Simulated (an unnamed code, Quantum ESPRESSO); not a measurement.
An unnamed-code input for a self-consistent single point of LaAsRh (I4_1md, 6 atoms in the cell) (DFT, PBEsol, plane waves, PAW files made with PBE):

Unnamed-code input:
```yaml
crystal:
  lattice:
    - [-2.040830, 2.040830, 7.264640]
    - [2.040830, -2.040830, 7.264640]
    - [2.040830, 2.040830, -7.264640]
  atoms:
    - { symbol: La, position: [0.169100, 0.169100, 0.000000] }
    - { symbol: La, position: [0.919100, 0.419100, 0.500000] }
    - { symbol: As, position: [0.750060, 0.750060, 0.000000] }
    - { symbol: As, position: [0.500060, 0.000060, 0.500000] }
    - { symbol: Rh, position: [0.334930, 0.834930, 0.500000] }
    - { symbol: Rh, position: [0.584930, 0.584930, 0.000000] }
kpoints:
  mp_grid: { grid: [5, 5, 5] }
hamiltonian:
  xc: pbesol
  pseudopotentials: { paw: { folder: ./paw }, kind: paw }
scf:
  occupations: { method: fermi_dirac, width: 0.1 }
output:
  forces: true
  eigenvalues: true
  stress: true
```

Problem. Translate this input to Quantum ESPRESSO.

Solution. One input that does it (others would too):

```fortran
&control
  calculation = 'scf',
  prefix = 'laasrh',
  outdir = './tmp/',
  pseudo_dir = './',
  tprnfor = .true.,
  tstress = .true.,
/
&system
  ibrav = 7,
  celldm(1) = 7.71321953,
  celldm(3) = 3.5596497503,
  nat = 6,
  ntyp = 3,
  ecutwfc = 40,
  ecutrho = 320,
  occupations = 'smearing',
  smearing = 'fermi-dirac',
  degauss = 0.0073499,
/
&electrons
  conv_thr = 1.0d-10,
  mixing_beta = 0.4,
/
ATOMIC_SPECIES
La   138.9055  la_pbesol_v1.uspp.F.UPF
As    74.9216  as_pbesol_v1.uspp.F.UPF
Rh   102.9055  rh_pbesol_v1.4.uspp.F.UPF
ATOMIC_POSITIONS alat
La    0.00000000    0.00000000    0.60193677
La   -0.50000000    0.00000000    1.49184921
As    0.00000000    0.00000000    2.66995089
As   -0.50000000    0.00000000    0.00021358
Rh    0.00000000    0.50000000    1.19223349
Rh    0.00000000    0.00000000    2.08214593
K_POINTS automatic
5 5 5  0 0 0
```

Basis settings and potentials, where a program has them, do not carry over. This input uses DFT, PBEsol, plane waves, GBRV 1.5 ultrasoft (PBESOL) pseudopotentials.

The starting cell comes from a database of computed structures (which also holds hypothetical and non-ambient phases and stackings), without a prior relaxation at this level. Its lattice was rescaled by a random factor within 2.5 % of one. For this run, on top of that: lattice scaled by 0.98.
